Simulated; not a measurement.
Spacing of the highest filled and lowest empty level at the zone centre in eight small model glasses of hand-chosen composition and density, fast-quenched (anions pushed apart in CHGNet runs), each at its PBE geometry, by PBE and by r2SCAN (plane waves, PAW). The cells are the first eight to finish that balance their formal charges, show no moments and no lower geometry on charging where those were tested, and have a gap at both levels; defect levels can set the spacings.

```json
[
 {"cell": "Ti20O43Ga2", "quench by": "CHGNet", "pressure (GPa)": "0.0", "levels at the gap": "localised at the filled edge", "PBE (eV)": "2.66", "experiment, tabulated (eV)": "-"},
 {"cell": "Si24O53Nb2", "quench by": "CHGNet", "pressure (GPa)": "1.6", "levels at the gap": "localised at both edges", "PBE (eV)": "2.94", "experiment, tabulated (eV)": "-"},
 {"cell": "Si24O51Ga2", "quench by": "CHGNet", "pressure (GPa)": "-2.3", "levels at the gap": "localised at the filled edge", "PBE (eV)": "3.47", "experiment, tabulated (eV)": "-"},
 {"cell": "Al28O43Ag2", "quench by": "CHGNet", "pressure (GPa)": "0.0", "levels at the gap": "localised at the filled edge", "PBE (eV)": "2.12", "experiment, tabulated (eV)": "-"},
 {"cell": "B60O90", "quench by": "CHGNet", "pressure (GPa)": "0.0", "levels at the gap": "localised at both edges", "PBE (eV)": "4.84", "experiment, tabulated (eV)": "-"},
 {"cell": "Ti20O41Cu2", "quench by": "CHGNet", "pressure (GPa)": "3.5", "levels at the gap": "localised at the filled edge", "PBE (eV)": "1.26", "experiment, tabulated (eV)": "-"},
 {"cell": "Ga24O37K2", "quench by": "CHGNet", "pressure (GPa)": "0.1", "levels at the gap": "localised at the filled edge", "PBE (eV)": "1.72", "experiment, tabulated (eV)": "-"},
 {"cell": "Hf18O37Cu2", "quench by": "CHGNet", "pressure (GPa)": "-1.9", "levels at the gap": "localised at the filled edge", "PBE (eV)": "1.95", "experiment, tabulated (eV)": "-"}
]
```

### Question
What does r2SCAN give, and how does it move these values against PBE?

### Answer
Ti20O43Ga2 2.98, Si24O53Nb2 3.34, Si24O51Ga2 4.07, Al28O43Ag2 2.60, B60O90 5.59, Ti20O41Cu2 1.35, Ga24O37K2 2.22, Hf18O37Cu2 2.20 eV. It raises them by +0.10 to +0.75 eV, +0.42 eV on average. A straight line through the eight gives r2SCAN = 1.15 × PBE +0.04 eV, with a scatter of 0.11 eV.
